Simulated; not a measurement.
```yaml
crystal:
  lattice:
    - [4.06417, 0.00000, 0.00000]
    - [0.00000, 4.06417, 0.00000]
    - [0.00000, 0.00000, 17.19001]
  atoms:
    - { symbol: Al, position: [0.00000, 0.00000, 0.99995] }
    - { symbol: As, position: [0.50000, 0.00000, 0.08300] }
    - { symbol: Al, position: [0.50000, 0.50000, 0.16606] }
    - { symbol: As, position: [0.00000, 0.50000, 0.24880] }
    - { symbol: Ga, position: [0.00000, 0.00000, 0.33261] }
    - { symbol: As, position: [0.50000, 0.00000, 0.41609] }
    - { symbol: Ga, position: [0.50000, 0.50000, 0.49952] }
    - { symbol: As, position: [0.00000, 0.50000, 0.58300] }
    - { symbol: Ga, position: [0.00000, 0.00000, 0.66649] }
    - { symbol: As, position: [0.50000, 0.00000, 0.74992] }
    - { symbol: Ga, position: [0.50000, 0.50000, 0.83340] }
    - { symbol: As, position: [0.00000, 0.50000, 0.91721] }
```

These are PBE (plane waves to 420 eV, PAW) values and carry that method's errors. Spin–orbit coupling is left out; PBE gaps are too small against experiment. Its k-point mesh 8×8×2, Fermi–Dirac width 0.01 eV.

### Question
This cell holds two materials in layers. Name them, and give its gap.

### Answer
A (001) superlattice of 2 double layers of AlAs and 4 of GaAs (both in the zinc blende type), in-plane lattice that of GaAs; the cell holds Al2As6Ga4.
- strain of bulk AlAs held on this lattice, in plane and along the normal: +0.33 %, then -0.33 %
- PBE gap of the superlattice over the mesh and listed points off it: 0.63 eV
